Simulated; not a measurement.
GaCuSe2: response to strain

Take GaCuSe2 in the chalcopyrite structure (space group I-42d, No. 122; a = 5.5700 Å, c = 11.0748 Å) as the base. Axes: x, y, z lie along a, b, c of the conventional cell.

Strains are applied to the cell and any free atomic positions relax.

Computed with an electronic-structure code, PBEsol, PAW, cutoff 420 eV, no spin-orbit coupling.

Notes on the quantities. energy relative to the base: free energy F; pressure: mean of the normal stresses, compression positive.

```json
[
 {"case": "base", "band gap": "0.12 eV", "energy relative to the base": "0 meV/atom", "pressure": "0.00 GPa", "shortest interatomic distance": "2.381 Å"},
 {"case": "uniaxial strain ε_xx = +0.75 %", "band gap": "0.09 eV", "energy relative to the base": "+0.4 meV/atom", "pressure": "___", "shortest interatomic distance": "___"},
 {"case": "uniaxial strain ε_xx = +2.25 %", "band gap": "zero", "energy relative to the base": "+3.2 meV/atom", "pressure": "-1.5 GPa", "shortest interatomic distance": "2.401 Å"},
 {"case": "uniaxial strain ε_xx = +3.00 %", "band gap": "zero", "energy relative to the base": "+5.7 meV/atom", "pressure": "-2.0 GPa", "shortest interatomic distance": "2.407 Å"}
]
```

Question: Complete the table.

Answer: 
- uniaxial strain ε_xx = +0.75 %, pressure: -0.52 GPa
- uniaxial strain ε_xx = +0.75 %, shortest interatomic distance: 2.387 Å

Stability against distortions was not tested. The final runs are not spin-polarised. Gaps under 0.05 eV, about the width of the smearing, are given as zero. The zero or small gap of GaCuSe2 can change with the level of theory.
